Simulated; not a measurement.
# CdSe: response to strain

The parent structure is CdSe in the zinc blende structure (space group F-43m, No. 216; a = 6.1964 Å). Axes: x, y, z lie along the cube axes.

Strains are applied to the cell and any free atomic positions relax.

The values are results of Kohn–Sham DFT with the PBE functional, run with PAW and 420 eV plane waves, no spin-orbit coupling, not measurements.

Notes on the quantities. energy relative to the base: free energy F.

```csv
uniaxial strain ε_zz (%),energy relative to the base (meV/atom)
0,0.0
0.5,0.1
1,0.5
1.5,?
2,2.1
2.5,3.3
3,4.7
```

Task: Fit ΔE = Aε² + Bε³ (ε in %) to the rows shown and predict the withheld row.

Result: Least squares on the printed values gives A = 0.528 and B = -0.0014 meV/atom (largest residual 0.0 meV/atom); this predicts 1.2 meV/atom, and the run gives 1.2 meV/atom, in agreement.

Whether these cells are dynamically stable was not tested.
